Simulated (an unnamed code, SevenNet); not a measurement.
## How the lattice constant a of InSe (P6₃/mmc, No. 194, 8 atoms in the cell; start mp-20485; the layered β phase) moves with the method

No measured value is used here.

```json
[
 {"level (code)": "SevenNet-l3i5", "value (Å)": "4.092"},
 {"level (code)": "LDA (unnamed code)", "value (Å)": "3.967"},
 {"level (code)": "PBE (unnamed code)", "value (Å)": "4.088"},
 {"level (code)": "PBEsol (unnamed code)", "value (Å)": "(withheld)"},
 {"level (code)": "PBE-D4 (unnamed code)", "value (Å)": "4.029"}
]
```

Problem. Fill in the missing entries.

Solution. 
- PBEsol (unnamed code), value (Å): 4.006

The layers are held together by dispersion, which PBE lacks and SevenNet-l3i5 did not learn from its PBE data: c is 19.58 Å with SevenNet-l3i5 and 18.52 Å with PBE, but 16.72 Å with PBE-D4. SevenNet-l3i5, LDA, PBE, PBEsol, PBE-D4: the relaxation could not lower the start's symmetry, so the cell can be a saddle point above a distorted one. The unnamed code's density-functional and Hartree–Fock values are scalar-relativistic unless marked +SOC, with PAW data made under PBE.

Machine-learned potentials (SevenNet-l3i5) are trained on DFT data: a solid inside that data is no test of them.

A start named mp-… is a Materials Project structure, which need not be a measured phase.
